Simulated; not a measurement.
Starting structure for a constructed model of the (0001) surface of hcp Mg, a layer of Ag in place of the second plane (bottom of the slab: a bare face, its two planes held).

```yaml
crystal:
  lattice:
    - [3.19902, 0.00000, 0.00000]
    - [-1.59951, 2.77043, 0.00000]
    - [0.00000, 0.00000, 29.00000]
  atoms:
    - { symbol: Mg, position: [0.66667, 0.33333, 0.27594] }
    - { symbol: Mg, position: [0.33333, 0.66667, 0.36523] }
    - { symbol: Mg, position: [0.66667, 0.33333, 0.45453] }
    - { symbol: Mg, position: [0.33333, 0.66667, 0.54382] }
    - { symbol: Ag, position: [0.66667, 0.33333, 0.63394] }
    - { symbol: Mg, position: [0.33333, 0.66667, 0.72406] }
```

All values below come from PBE (plane waves to 420 eV, PAW).

Slab: 6 atoms, 13.0 Å thick at the start; k 13x13x1, smearing 0.1 eV, dipole-corrected; 2 atoms held, the rest relaxed; symmetry of the start imposed; no spin, no spin-orbit, no U. Held atoms (counted from 1): 1, 2.

Q: Which atoms move most when this structure relaxes, how far, and what energy is gained?

A: the energy falls by 0.22 eV. It is one candidate, not shown to be the stable structure of the face. Moves over a fifth of the largest (Å, atoms counted from 1):

```
atom    Δx    Δy     Δz
----  ----  ----  -----
Mg6   0.00  0.00  -0.71
Ag5   0.00  0.00  -0.35
```

Path of the relaxation:

```json
[
 {"step": "1", "E − E_final (eV)": "0.217", "largest force component (eV/Å)": "0.530"},
 {"step": "2", "E − E_final (eV)": "0.078", "largest force component (eV/Å)": "0.301"},
 {"step": "3", "E − E_final (eV)": "0.020", "largest force component (eV/Å)": "0.128"},
 {"step": "4", "E − E_final (eV)": "0.005", "largest force component (eV/Å)": "0.052"},
 {"step": "5", "E − E_final (eV)": "0.000", "largest force component (eV/Å)": "0.012"},
 {"step": "6", "E − E_final (eV)": "0.000", "largest force component (eV/Å)": "0.012"},
 {"step": "7", "E − E_final (eV)": "0.000", "largest force component (eV/Å)": "0.002"}
]
```
